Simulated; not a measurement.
Consider CoSi (space group P2_13, No. 198; non-magnetic).

```
CELL_PARAMETERS angstrom
      4.38574     0.00000     0.00000
      0.00000     4.38574     0.00000
      0.00000     0.00000     4.38574
ATOMIC_POSITIONS crystal
  Co 0.14565 0.14565 0.14565
  Co 0.64565 0.35435 0.85435
  Co 0.85435 0.64565 0.35435
  Co 0.35435 0.85435 0.64565
  Si 0.84330 0.84330 0.84330
  Si 0.34330 0.65670 0.15670
  Si 0.15670 0.34330 0.65670
  Si 0.65670 0.15670 0.34330
```

Calculations: PBEsol (PAW, spin-orbit coupling left out).

Base values:

The shortest interatomic distance is 2.297 Å. The band gap comes out as zero.

One thing is altered: P takes the place of Si on all its sites, then cell and atoms are relaxed.

Tabulated Pauling electronegativity and covalent radius: Si 1.90, 1.11 Å; P 2.19, 1.07 Å.

Problem. Predict the new shortest interatomic distance.

Solution. The shortest interatomic distance falls by 0.019 Å to 2.278 Å.

Problem. What does the calculation give for the band gap after the change?

Solution. The band gap stays zero.

No phonon test of stability was made. As relaxed here, CoP is a hypothetical phase, not in the database extracts checked. Seeded moments were not kept for Si → P and the base. The final runs are not spin-polarised. Filled and empty bands overlap in both compounds; CoSi is a known semimetal.
